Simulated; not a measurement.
The parent structure is InSe (space group R3m, No. 160; a = 4.037 Å, c = 24.903 Å (hexagonal axes); layered, stacked along the Cartesian z axis).

(Cell as relaxed with PBE-D3(BJ).)

Levels (PAW, earlier PAW set): PBE-D3(BJ) (420 eV, no spin-orbit coupling); r2SCAN+rVV10 (500 eV, scalar-relativistic without spin-orbit coupling).

Each level relaxes its own structure.

| base | PBE-D3(BJ) | r2SCAN+rVV10 |
|---|---|---|
| volume per atom | 29.29 Å³ | 29.44 Å³ |
| lattice parameter a | 4.037 Å | 4.020 Å |
| band gap | 0.30 eV | 0.80 eV |

Perturbation: full substitution In → B; the structure is relaxed again.

| quantity | PBE-D3(BJ) | r2SCAN+rVV10 |
|---|---|---|
| c/a ratio | 6.548 | [?] |
| shortest interatomic distance | 1.702 Å | [?] |
| band gap | 1.68 eV | [?] |
| shift of the gap caused by the change | +1.38 eV | [?] |

**Question.** What does r2SCAN+rVV10 give?

**Answer.** 
- c/a ratio, r2SCAN+rVV10: 6.650
- shortest interatomic distance, r2SCAN+rVV10: 1.709 Å
- band gap, r2SCAN+rVV10: 2.04 eV
- shift of the gap caused by the change, r2SCAN+rVV10: +1.24 eV

PBE-D3(BJ)'s c/a ratio lies 0.102 below r2SCAN+rVV10's; PBE-D3(BJ)'s shortest interatomic distance lies 0.007 Å below r2SCAN+rVV10's (0.4 %); PBE-D3(BJ)'s band gap lies 0.36 eV below r2SCAN+rVV10's; PBE-D3(BJ)'s shift of the gap caused by the change lies 0.14 eV above r2SCAN+rVV10's. Neither level is exact; r2SCAN+rVV10 is the comparison here, not a measurement.

No phonon test of stability was made. As relaxed here, BSe is a hypothetical phase, not in the database extracts checked. The zero or small gap of InSe can change with the level of theory.
